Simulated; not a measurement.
Bond-angle distributions (per cent of the angles at each element, bins of 10°) of a relaxed model of amorphous alumina (Al₂₈O₄₂) at 3.16 g/cm³. All values below come from PBE, scalar-relativistic without spin-orbit coupling (plane waves to 420 eV, PAW).

A CHGNet melt-quench gave the starting glass, which DFT then relaxed. O atoms were pushed apart under 1.9 Å during the dynamics, to hinder bonds among them. The hot cell started wider than the set density and was brought back towards it in steps. It is the lowest in DFT energy of 8 quenches. It is a model cell: composition and starting density were chosen by hand, and all elements were melted together. No dispersion term was used. Its density started from a set value of 3.16 and ended at 3.16 g/cm³. The quench (nominally 140 K/ps over its main leg) was far faster than any real one, so the model tends to hold more defects than a real film. A cell of this size samples the disorder only roughly. The volume was held where the preparation left it and the shape relaxed, at a PBE pressure of 1.3 GPa. Stress components on the final sampling reach 1.3 GPa.

Neighbours within Al-Al 2.66 Å, Al-O 2.46 Å, O-O 1.58 Å count as bonded. Two cations that share two anions don't count as bonded, nor two that share one unless they lie closer than Al-Al 2.59 Å.

```json
[
 {"angle (°)": "50-60", "at Al": "0", "at O": "0"},
 {"angle (°)": "60-70", "at Al": "1", "at O": "0"},
 {"angle (°)": "70-80", "at Al": "9", "at O": "0"},
 {"angle (°)": "80-90", "at Al": "15", "at O": "9"},
 {"angle (°)": "90-100", "at Al": "22", "at O": "14"},
 {"angle (°)": "100-110", "at Al": "21", "at O": "14"},
 {"angle (°)": "110-120", "at Al": "12", "at O": "22"},
 {"angle (°)": "120-130", "at Al": "7", "at O": "27"},
 {"angle (°)": "130-140", "at Al": "2", "at O": "10"},
 {"angle (°)": "140-150", "at Al": "2", "at O": "5"},
 {"angle (°)": "150-160", "at Al": "3", "at O": "0"},
 {"angle (°)": "160-170", "at Al": "5", "at O": "1"},
 {"angle (°)": "170-180", "at Al": "2", "at O": "0"}
]
```

They go with these counts of neighbours within the cut-offs, cation contacts included: Al mean 4.7, most often 4; O mean 3.1, most often 3.
